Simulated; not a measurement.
System: zinc-blende RbBr (model structure). Method: PBE (PAW).

Numerical settings: plane-wave cutoff 500 eV, 8×8×8 k mesh, gaussian smearing 0.02 eV, scalar-relativistic PAW data made under PBE.

Cell (relaxed at this level):

Space group F-43m (No. 216); a = 7.7917 Å, b = 7.7917 Å, c = 7.7917 Å, α = 90.00°, β = 90.00°, γ = 90.00°

```csv
atom,site,symmetry,x,y,z
Rb,4a,-43m,0.0000,0.0000,0.0000
Br,4d,-43m,0.7500,0.7500,0.7500
```
(The calculation used a cell of 2 atoms; values per cell refer to that cell.)

**Question.** Predict the band gap.

**Answer.** 
- band gap = 4.05 eV (on the SCF k mesh)

Note: the cell keeps the symmetry of its start, so it can be a saddle point.

Spin–orbit coupling is not included.

The computed numbers hold no vibrational or temperature effects.

A model structure was made by putting elements into a prototype or built by hand; it is no filed structure, need not be a known phase, and can be a saddle point held by its symmetry.
